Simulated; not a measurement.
## Input and output of a self-consistent single point for Lu (P1, 4 atoms in the cell) (unnamed code)

Method: PBEsol, default PAW files made with PBE (plane waves; the unnamed code).

This input was run:

Unnamed-code input:
```yaml
crystal:
  lattice:
    - [3.492639, 0.000000, 0.000000]
    - [-1.746320, 3.024714, 0.000000]
    - [0.000000, 0.000000, 11.237590]
  atoms:
    - { symbol: Lu, position: [0.017809, 0.004410, -0.001840] }
    - { symbol: Lu, position: [0.008773, 0.005608, 0.499535] }
    - { symbol: Lu, position: [0.320549, 0.666426, 0.250866] }
    - { symbol: Lu, position: [0.652869, 0.323556, 0.751439] }
basis:
  ecutwfc: 420.0 eV
kpoints:
  mp_grid: { grid: [8, 8, 2] }
hamiltonian:
  xc: pbesol
  pseudopotentials: { kind: paw }
scf:
  occupations: { method: fermi_dirac, width: 0.1 eV }
output:
  forces: true
  eigenvalues: true
  stress: true
```

The program printed (abridged):

```
WARN dft: RAYON_NUM_THREADS=1 ignored (pool sized by the plan → 1); use --threads N
Pseudopotentials: kind: paw
Pseudopotential: Lu, paw, valence charge 25
Crystal: 4 atoms, lattice volume = 118.717 Å³
Basis set: ecut = 420 eV, 2323 PW (Γ), exchange–correlation on 48×48×160 points (8 copies of the dense FFT grid, shifted against one another)
Bands: 60, of which v1, the nominal top of the filled ones, is band 50 counted from 1 (49 counted from 0)
Symmetry: 1 space group operations
Space group: P1 (ITA 1), of the structure as read, at distance tolerance 4.9e-5 Å
k-points: 68 of 128 (time reversal used)
PAW frozen core: Lu, regenerated for the run's functional, and the local potential with it
Initial density: superposition of atomic densities (neutral atoms: chi_scale 0, normalization atom), corrected by the library's trained network
Initial wavefunctions: pseudopotential atomic-orbital guess
Eigensolver: davidson
Functional: x = pbesol(κ = 0.804, μ = 0.12345679012345678), c = pbesol(β = 0.046)
SCF iter   1: F=—  HF=-58445.865445 eV  |F-HF|=—  |Δ(HF+E_count)|=         —  Δρ=1.85e-3  dr2=3.24e-3  ethr=1.77e-3  ⟨swp⟩=6.9  Hψ=15378  notcnv=0
all-band conjugate gradients solve this SCF's bands
preconditioner: auto → Kerker (q_TF=auto, 2.651 Å⁻¹)
SCF iter   2: F=—  HF=-58445.853783 eV  |F-HF|=—  |Δ(HF+E_count)|=   1.17e-2  Δρ=1.74e-3  dr2=2.74e-3  ethr=3.24e-6  ⟨swp⟩=3.2  Hψ=11629  notcnv=0
SCF iter   3: F=—  HF=-58445.850456 eV  |F-HF|=—  |Δ(HF+E_count)|=   3.33e-3  Δρ=9.34e-4  dr2=9.05e-4  ethr=2.74e-6  ⟨swp⟩=3.0  Hψ=10215  notcnv=0
SCF iter   4: F=—  HF=-58445.850236 eV  |F-HF|=—  |Δ(HF+E_count)|=   2.21e-4  Δρ=3.36e-4  dr2=1.44e-4  ethr=9.05e-7  ⟨swp⟩=2.2  Hψ=8082  notcnv=0
SCF iter   5: F=—  HF=-58445.850211 eV  |F-HF|=—  |Δ(HF+E_count)|=   2.49e-5  Δρ=7.30e-5  dr2=8.95e-6  ethr=1.44e-7  ⟨swp⟩=2.0  Hψ=7309  notcnv=0
SCF iter   6: F=—  HF=-58445.850214 eV  |F-HF|=—  |Δ(HF+E_count)|=   3.19e-6  Δρ=3.31e-5  dr2=2.28e-6  ethr=8.95e-9  ⟨swp⟩=2.4  Hψ=8116  notcnv=0
SCF iter   7: F=—  HF=-58445.850212 eV  |F-HF|=—  |Δ(HF+E_count)|=   2.28e-6  Δρ=2.30e-5  dr2=6.58e-7  ethr=2.28e-9  ⟨swp⟩=3.0  Hψ=8909  notcnv=0
SCF iter   8: F=—  HF=-58445.850209 eV  |F-HF|=—  |Δ(HF+E_count)|=   2.29e-6  Δρ=7.99e-6  dr2=4.42e-8  ethr=1.00e-10  ⟨swp⟩=7.9  Hψ=29286  notcnv=0
SCF iter   9: F=—  HF=-58445.850208 eV  |F-HF|=—  |Δ(HF+E_count)|=   8.30e-7  Δρ=2.52e-6  dr2=3.49e-9  ethr=4.42e-11  ⟨swp⟩=8.2  Hψ=23774  notcnv=0
SCF iter  10: F=-58445.850208 eV  HF=-58445.850208 eV  |F-HF|=8.73e-10  |Δ(HF+E_count)|=   3.80e-8  Δρ=7.96e-7  dr2=5.75e-10  ethr=3.49e-12  ⟨swp⟩=6.6  Hψ=20578  notcnv=0
SCF 1 converged in 10 iterations: F = -58445.850208 eV  dr2 = 5.75e-10
SCF converged after 10 iterations
Free energy (F): -58445.850208 eV
Harris-Foulkes:  -58445.850208 eV  (|F-HF|=8.73e-10)
Internal energy: -58445.636830 eV  (E = F + TS)
E sigma→0 (E₀):  -58445.743519 eV
Entropy (-TS):   -0.213378 eV (-53.344 meV/atom)
Fermi energy:    13.310781 eV
--- Per-component energies (eV) ---
  E_band       = -59.674915
  E_kinetic    = 1669.973641
  E_local      = -27125.320115  (includes V_loc(G=0)·N_el)
  E_nonlocal   = 2330.726037
  E_hartree    = 11347.323259
  E_xc         = -862.152766
  E_vxc        = -1024.976640  (∫ρ·V_xc dr)
  E_paw        = -29022.636097  (= ΣΔE_a)
  E_vpaw       = 1395.273454  (= ΣTr[D̂ρ^β])
  E_aug_tail   = 0.000137  (compensation charges beyond the density's cutoff)
  E_ewald      = -16788.319598
  E_core_change = 4.768671  (= ΣΔE_core)
  E_smearing   = -0.213378  (= −TS)
  E_closure    = -0.000000  (closes the sum)
  Σ components = -58445.850208   (vs F -58445.850208, Δ=0.00e0)
--- Forces (eV/Å), atoms counted from 1 ---
  atom   1  Lu    -0.11772569    -0.03819793     0.11072822
  atom   2  Lu    -0.07920759    -0.03962161     0.05845034
  atom   3  Lu     0.10205454     0.01841187    -0.06850000
  atom   4  Lu     0.09487720     0.05940695    -0.10067822
  max |Σ_I F_I| component: 1.54e-6 eV/Å
--- Stress (GPa, compression-positive) ---
       -3.289094      -0.014644      -0.040416
       -0.014644      -3.332815      -0.024736
       -0.040416      -0.024736      -3.575879
  P = ⅓ Tr σ = -3.3993 GPa (-33.993 kbar)
  The stress holds the Pulay correction. Without it, at fixed plane waves, as pw.x and ABINIT print it: P = -3.4384 GPa
--- Band table (eV; the first three rows and the last of 68) ---
  k-point 0: bands = ["-42.8878", "-42.8682", "-42.8583", "-42.8459", "-13.8072", "-13.5890", "-13.5517", "-13.4080", "-13.4037", "-13.3765", "-13.3700", "-13.3646", "-13.3636", "-13.3337", "-13.3303", "-13.3200", "7.2980", "8.2945", "8.2981", [...]
  k-point 1: bands = ["-42.8873", "-42.8704", "-42.8555", "-42.8470", "-13.7418", "-13.7370", "-13.4062", "-13.4045", "-13.3984", "-13.3889", "-13.3844", "-13.3835", "-13.3524", "-13.3463", "-13.3411", "-13.3339", "7.7217", "7.7293", "8.2980", [...]
  k-point 2: bands = ["-42.8848", "-42.8655", "-42.8559", "-42.8442", "-13.7847", "-13.5964", "-13.5652", "-13.4531", "-13.4222", "-13.4079", "-13.3997", "-13.3861", "-13.3818", "-13.3759", "-13.3391", "-13.3289", "7.6661", "8.3008", "8.3063", [...]
  k-point 67: bands = ["-42.8673", "-42.8478", "-42.8428", "-42.8353", "-13.7694", "-13.7631", "-13.7398", "-13.7274", "-13.5252", "-13.5114", "-13.4950", "-13.4871", "-13.4454", "-13.4168", "-13.4152", "-13.4009", "8.3078", "8.3142", "8.3252", [...]
```

The run converged in 10 iterations.

The starting cell was generated: these elements placed on a structure prototype, without a prior relaxation; it need not be a known phase or ordering of this composition. Its atoms were displaced at random from the sites of space group no. 194. Spin-orbit coupling is off. With a pressure of about -3 GPa the cell is away from its equilibrium volume at this level. The unnamed code's pressure includes its estimate of the finite-basis (Pulay) stress.

Cost on one core of a shared machine: roughly 70 s.
